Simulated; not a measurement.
Starting structure for H on the 1x1 (100) surface of monoclinic ZrO2 (cut with top plane 2 O), one in a 1x1 cell, started at the site 'top O'.

Host crystal: monoclinic ZrO2, with a band gap (PBE, scalar-relativistic without spin-orbit coupling).

```yaml
crystal:
  lattice:
    - [5.24177, 0.00000, 0.00000]
    - [0.00000, 5.37884, 0.00000]
    - [0.00000, 0.00000, 29.00000]
  atoms:
    - { symbol: O, position: [0.19624, 0.87249, 0.33776] }
    - { symbol: O, position: [0.30376, 0.37249, 0.33776] }
    - { symbol: Zr, position: [0.07348, 0.16444, 0.37438] }
    - { symbol: Zr, position: [0.42652, 0.66444, 0.37438] }
    - { symbol: O, position: [0.74107, 0.90195, 0.40069] }
    - { symbol: O, position: [0.75893, 0.40195, 0.40069] }
    - { symbol: O, position: [0.24260, 0.43749, 0.42438] }
    - { symbol: O, position: [0.25740, 0.93749, 0.42438] }
    - { symbol: Zr, position: [0.55443, 0.17422, 0.45111] }
    - { symbol: Zr, position: [0.94557, 0.67422, 0.45111] }
    - { symbol: O, position: [0.66766, 0.50149, 0.48762] }
    - { symbol: O, position: [0.83234, 0.00149, 0.48762] }
    - { symbol: O, position: [0.16766, 0.67438, 0.51238] }
    - { symbol: O, position: [0.33234, 0.17438, 0.51238] }
    - { symbol: Zr, position: [0.05443, 0.00165, 0.54889] }
    - { symbol: Zr, position: [0.44557, 0.50165, 0.54889] }
    - { symbol: O, position: [0.74260, 0.73839, 0.57562] }
    - { symbol: O, position: [0.75740, 0.23839, 0.57562] }
    - { symbol: O, position: [0.24107, 0.27393, 0.59931] }
    - { symbol: O, position: [0.25893, 0.77393, 0.59931] }
    - { symbol: Zr, position: [0.57348, 0.01144, 0.62562] }
    - { symbol: Zr, position: [0.92652, 0.51144, 0.62562] }
    - { symbol: O, position: [0.69624, 0.30339, 0.66224] }
    - { symbol: O, position: [0.80376, 0.80339, 0.66224] }
    - { symbol: H, position: [0.69624, 0.30339, 0.69603] }
```

All values below come from PBE (plane waves to 420 eV, PAW).

Slab: 25 atoms, 9.4 Å thick at the start under the adsorbate (thin: gaps and levels are the slab's own); k 4x4x1, smearing 0.01 eV, dipole-corrected; 12 atoms held, the rest relaxed; no symmetry held; spin-polarised, no spin-orbit, no U, no dispersion correction. Held atoms (counted from 1): 1, 2, 3, 4, 5, 6, 7, 8, 9, 10, 11, 12.

Which atoms move most when this structure relaxes, how far, and what energy is gained?

the energy falls by 0.95 eV. The run ends with a moment of 0.0 μB a cell. At the end it is bonded to O. In PBE it is, or lies within 0.03 eV of, the lowest of the starts that converged. Moves over a fifth of the largest (Å, atoms counted from 1):

```
atom     Δx     Δy     Δz
----  -----  -----  -----
H25    0.50  -0.74  -0.09
O23    0.09  -0.21   0.19
Zr21  -0.14  -0.12  -0.12
O24   -0.18  -0.13   0.02
O20   -0.09  -0.13   0.11
```

Path of the relaxation:

| step | E − E_final (eV) | largest force component (eV/Å) |
|---|---|---|
| 1 | 0.949 | 3.707 |
| 3 | 0.107 | 0.501 |
| 4 | 0.072 | 0.699 |
| 6 | 0.029 | 0.072 |
| 7 | 0.024 | 0.717 |
| 9 | 0.009 | 0.191 |
| 10 | 0.008 | 0.569 |
| 14 | 0.000 | 0.029 |
